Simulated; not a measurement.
Input for Pb-slab on HfS2 (a run towards one local minimum of the spacing) (HfS2 octahedral (1T); facing atoms over hollows or bridges; layers strained to one cell):

Input:
```yaml
crystal:
  lattice:
    - [3.617733969, 0.0, 0.0]
    - [-1.808866984, 3.133049521, 0.0]
    - [0.0, 0.0, 32.391]
  atoms:
    - { symbol: S, position: [0.666666667, 0.333333333, 0.278855947] }
    - { symbol: Hf, position: [0.0, 0.0, 0.323365818] }
    - { symbol: S, position: [0.333333333, 0.666666667, 0.369422622] }
    - { symbol: Pb, position: [0.0, 0.0, 0.459567222] }
    - { symbol: Pb, position: [0.333333333, 0.666666667, 0.544382091] }
    - { symbol: Pb, position: [0.666666667, 0.333333333, 0.631230947] }
    - { symbol: Pb, position: [0.0, 0.0, 0.719159254] }
  symmetry: { detect: true }
basis:
  ecutwfc: 500
  ecutrho_ratio: 4
  xc_grid: 4
kpoints:
  mp_grid: { grid: [15, 15, 1] }
hamiltonian:
  xc: r2scan
  dispersion: none
  pseudopotentials: { kind: paw }
scf:
  n_extra_bands: 20
  occupations: { method: fermi_dirac, width: 0.05 }
  convergence: { dr2_threshold: 0.000000001 }
output:
  eigenvalues: true
efield:
  axis: 3
  dipole_correction: true
```

The numbers are results of r2SCAN (plane waves to 500 eV, PAW), not measurements. Spin–orbit coupling is left out. Its k-point mesh 15×15×1, Fermi–Dirac width 0.05 eV. A dipole correction is on.

**Question.** Write the closing report of this run, without the band table and long remarks, to eight decimals at most.

**Answer.** 
```
SCF converged after 16 iterations
an eigenvalue changed by more than its tolerance at an iteration that met the thresholds in force, so the SCF went on 2 times, its first undamped step at …
Free energy (F): -65233.123370 eV
Harris-Foulkes:  -65233.123370 eV  (|F-HF|=4.15e-10)
Internal energy: -65233.100934 eV  (E = F + TS)
E sigma→0 (E₀):  -65233.112152 eV
Entropy (-TS):   -0.022437 eV (-3.205 meV/atom)
Fermi energy:    3.265456 eV
Dipole field:    D = 0.033573 V/Å  (p = 0.068118 e·Å, saw-weighted, corrected)
Work function:   Φ+ = 4.0280 eV   Φ− = 5.1155 eV
Levels:          The Fermi level and band energies are counted from a zero that moves with the ramp; work functions are not
--- Per-component energies (eV) ---
  E_band       = -1101.578867
  E_kinetic    = 1784.364219
  E_local      = -100226.433004  (includes V_loc(G=0)·N_el)
  E_nonlocal   = 209.479947
  E_hartree    = 49041.087456
  E_xc         = -1296.964420
  E_vxc        = -1059.630247  (∫ρ·V_xc dr)
  E_paw        = -49904.698298  (= ΣΔE_a)
  E_vpaw       = 40.280877  (= ΣTr[D̂ρ^β])
  E_aug_tail   = 0.000076  (compensation charges beyond the density's cutoff)
  E_vtau       = 66.387550  (kinetic-family band-sum trace: ∫τ·v_τ [+ j·A + Jᵃ·Aᵃ] dr)
  E_efield     = 0.001143  (sawtooth field / dipole correction)
  E_vefield    = 1.795299  (∫n·V_field dr)
  E_ewald      = 35156.097948
  E_core_change = 3.963998  (= ΣΔE_core)
  E_smearing   = -0.022437  (= −TS)
  E_closure    = 0.000000  (closes the sum)
  Σ components = -65233.123370   (vs F -65233.123370, Δ=0.00e0)
```

Cost: about 3.0 core-minutes (a rough figure).
